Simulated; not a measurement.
Take MgO in the rock salt structure (space group Fm-3m, No. 225; a = 4.254 Å) as the base. Axes: x, y, z lie along the cube axes.

(Cell as relaxed with PBE.)

Levels (PAW, earlier PAW set): PBE (420 eV, without spin-orbit coupling); r2SCAN (500 eV, no spin-orbit coupling).

Each level relaxes its own structure.

| base | PBE | r2SCAN |
|---|---|---|
| volume per atom | 9.63 Å³ | 9.31 Å³ |
| lattice parameter a | 4.254 Å | 4.208 Å |
| band gap | 4.46 eV | 5.68 eV |

One thing is altered: the cell is stretched by 2.59 % along z with no lateral relaxation, atoms relaxed at fixed cell.

| quantity | PBE | r2SCAN |
|---|---|---|
| pressure (mean of the normal stresses, compression positive) | -3.44 GPa | -3.83 GPa |
| shift of the gap caused by the change | -0.27 eV | -0.30 eV |
| valence-band top at Γ (three highest levels, from the VBM) | 0.00, -0.06, -0.06 eV | 0.00, -0.05, -0.05 eV |

PBE's pressure lies 0.397 GPa above r2SCAN's; PBE's shift of the gap caused by the change lies 0.022 eV above r2SCAN's. Neither level is exact; r2SCAN is the comparison here, not a measurement.

The cells carry an imposed strain or load. Whether these cells are dynamically stable was not tested.
